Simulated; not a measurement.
A bare wurtzite CdSe nanowire along [0001], 12 atoms a period, relaxed period 6.900 Å, atoms relaxed at each strain.

```csv
strain,energy (meV a period),axial force (nN)
-0.015,+7.8,-0.25
+0.015,+8.8,+0.26
```

Computed with PBE (plane waves to 420 eV, PAW). Mesh 1×1×6. No spin polarisation, so a magnetic state wasn't tested. It repeats along c; a and b span vacuum. An idealised model, cut from the bulk lattice. Symmetry and one short period hold its shape; lower forms weren't sought. Values not marked SOC lack spin–orbit coupling. Buckling under compression is shut out by symmetry and the short period. Energies are free energies at a Fermi–Dirac width of 0.02 eV, from the unstrained cell.

Largest distance between nuclei across the axis 5.5 Å.

Question: Work out the axial stiffness dF/dε in two ways, and what it means for a modulus.

Answer: From the forces: (+0.26 − (-0.25))/0.030 = 17.0 nN. From the energies: (E₊ + E₋)/(ε² c) = 0.0166 eV/(0.015² × 6.900 Å) = 10.69 eV/Å = 17.1 nN. The two agree to within 1 %. A modulus needs an area, which is a convention at this size: a disc as wide as the nuclei (5.5 Å) gives 72 GPa, one 2.5 Å wider 34 GPa.
